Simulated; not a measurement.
**NaOH: response to strain**

The parent structure is NaOH (space group Cmcm, No. 63; a = 3.404 Å, b = 10.886 Å, c = 3.371 Å; a cell from a computed database, its experimental status unchecked; layered, stacked along the Cartesian y axis). Axes: x, y, z lie along a, b, c of the conventional cell.

Strains are applied to the cell and any free atomic positions relax; under biaxial strain the out-of-plane vector relaxes too; under stress the whole cell relaxes.

All numbers come from PBEsol (PAW; 420 eV plane waves; no spin-orbit coupling).

Notes on the quantities. energy relative to the base: free energy F; band gap: an upper bound: an edge found on the path is not a true extremum; the base alone.

| variant | energy relative to the base | band gap | shortest interatomic distance |
|---|---|---|---|
| base | 0 meV/atom | 2.99 eV | 0.974 Å |
| biaxial strain −1.62 %, plane normal [001], relaxed out of plane | (withheld) | 3.10 eV | 0.974 Å |
| tensor shear ε_xz = +1.24 % | +0.6 meV/atom | 2.99 eV | 0.974 Å |
| uniaxial stress, 5 GPa tension along x | +12 meV/atom | 2.73 eV | 0.975 Å |

Q: Some entries are withheld; estimate them.

A: 
- biaxial strain −1.62 %, plane normal [001], relaxed out of plane, energy relative to the base: +1.2 meV/atom

Beyond what the load breaks, stability against distortions was not tested. No dispersion term is included in the PBEsol runs.
